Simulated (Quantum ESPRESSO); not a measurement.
A self-consistent single point of SrNi2As2 (I4mm, 5 atoms in the cell) with Quantum ESPRESSO.

Level of theory: LDA (PZ), PSlibrary PAW (LDA) pseudopotentials (plane waves; Quantum ESPRESSO 7.5).

```
CELL_PARAMETERS angstrom
      2.04681    -2.04681     5.52308
      2.04681     2.04681     5.52308
     -2.04681    -2.04681     5.52308
ATOMIC_POSITIONS crystal
  Sr 0.00000 0.00453 0.00453
  Ni 0.50000 0.25000 0.75000
  Ni 0.50000 0.75000 0.25000
  As 0.00000 0.64527 0.64527
  As 0.00000 0.35473 0.35473
```

Reference input (self-consistent single point, DFT, LDA (PZ), plane waves, PSlibrary PAW (LDA) pseudopotentials): ecutwfc = 50 Ry; ecutrho = 350 Ry; occupations = smearing; smearing = fermi-dirac; degauss = 0.0073499 Ry; K_POINTS = automatic 5 5 5 0 0 0; conv_thr = 1e-10 Ry; mixing_beta = 0.4. This run's input differs from it in these lines:

```diff
@@ -18,3 +18,3 @@
    smearing = 'fermi-dirac',
-   degauss = 0.0073499,
+   degauss = 0.073499,
 /
@@ -35,3 +35,3 @@
 K_POINTS {automatic}
-5 5 5  0 0 0
+8 8 8  0 0 0
```

The program printed (abridged):

```
     Self-consistent Calculation

     iteration #  1     ecut=    50.00 Ry     beta= 0.40

     total energy              =    -954.12498057 Ry
     estimated scf accuracy    <       0.90672429 Ry

     iteration #  2     ecut=    50.00 Ry     beta= 0.40

     total energy              =    -953.80118465 Ry
     estimated scf accuracy    <       9.47852198 Ry

     iteration #  3     ecut=    50.00 Ry     beta= 0.40

     total energy              =    -954.62131869 Ry
     estimated scf accuracy    <       0.00605300 Ry

   [... 9 blocks of this kind left out ...]

     iteration # 13     ecut=    50.00 Ry     beta= 0.40
     c_bands:  1 eigenvalues not converged
     c_bands:  1 eigenvalues not converged
     c_bands:  2 eigenvalues not converged
     c_bands:  1 eigenvalues not converged
     c_bands:  1 eigenvalues not converged
   [... 4 lines left out ...]
     c_bands:  2 eigenvalues not converged
     c_bands:  1 eigenvalues not converged
     c_bands:  2 eigenvalues not converged
     c_bands:  1 eigenvalues not converged

     total energy              =    -954.63492112 Ry
     estimated scf accuracy    <          6.4E-10 Ry

     iteration # 14     ecut=    50.00 Ry     beta= 0.40
     End of self-consistent calculation

     the Fermi energy is    10.0029 ev

!    total energy              =    -954.63492112 Ry
     estimated scf accuracy    <          5.0E-11 Ry
     smearing contrib. (-TS)   =      -0.68733843 Ry
     internal energy E=F+TS    =    -953.94758269 Ry

     convergence has been achieved in  14 iterations

     Forces acting on atoms (cartesian axes, Ry/au):

     atom    1 type  1   force =     0.00000000    0.00000000   -0.00497724
     atom    2 type  2   force =    -0.00000000    0.00000000    0.00186696
     atom    3 type  2   force =     0.00000000    0.00000000    0.00186696
     atom    4 type  3   force =     0.00000000    0.00000000   -0.03571315
     atom    5 type  3   force =    -0.00000000    0.00000000    0.03695647

     Total force =     0.051701     Total SCF correction =     0.000013

          total   stress  (Ry/bohr**3)                   (kbar)     P=       20.07
   0.00010926   0.00000000   0.00000000           16.07        0.00        0.00
   0.00000000   0.00010926  -0.00000000            0.00       16.07       -0.00
   0.00000000  -0.00000000   0.00019074            0.00       -0.00       28.06

   JOB DONE.
```

The run converged in 14 iterations. Against the reference run the free energy goes down by 993 meV/atom, the pressure goes from -6.12 to 2.01 GPa and the largest force goes from 0.183 to 0.950 eV/Å. Both runs hold only 24 bands for 40 electrons, which is few for the broad Fermi–Dirac smearing used here: partly occupied states above them are left out, so these changes aren't the pure effect of smearing and k-mesh. The full log also holds: “c_bands:  1 eigenvalues not converged”. The full log also holds: “c_bands:  2 eigenvalues not converged”.

The starting cell comes from a database of computed structures (which also holds hypothetical and non-ambient phases and stackings), without a prior relaxation at this level. Its lattice was rescaled by up to half a per cent. One atom was moved a little off its site on purpose. Spin polarisation is off, so a magnetic state, if there is one, cannot be reached.

Cost on one core of a shared machine: roughly 5 min.
